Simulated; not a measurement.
Base system: PbO₂ in the rutile structure (space group P4_2/mnm, No. 136; a = 5.082 Å, c = 3.444 Å). Axes: x, y, z lie along a, b, c of the conventional cell.

Calculations: PBE (PAW; 420 eV plane waves; no spin-orbit coupling).

Base values:

- Shortest interatomic distance = 2.207 Å

It is then changed as follows: a pure shear with ε_xz = ε_zx = 0.0167, atoms relaxed at fixed cell.

Question: How does this affect the largest internal atomic displacement and shortest interatomic distance?

Answer: The largest internal atomic displacement comes out as 0.055 Å; the shortest interatomic distance falls by 0.017 Å (2.207 Å → 2.190 Å).

The cells carry an imposed strain or load. Whether these cells are dynamically stable was not tested. The final runs are not spin-polarised.
